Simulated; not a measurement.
For LaSi2 (I4₁/amd, No. 141), LDA (plane waves, PAW) gives:

```
Quantity                           Value
------------------------------  --------
equilibrium lattice constant a   4.235 Å
lattice parameter c             13.777 Å
```

What does PBE-D3(BJ) (plane waves, PAW) give for the same quantities?


- lattice constant a: 4.262 Å (increases by 0.6 %)
- lattice parameter c: 13.815 Å (goes up by 0.3 %)

Changes are worked out from the printed values.

Unless a cell is named, each level is at its own relaxed cell (LDA 20.59, PBE-D3(BJ) 20.91 Å³/atom).

The program's density-functional and Hartree–Fock values are scalar-relativistic unless marked +SOC, with PAW data made under PBE.
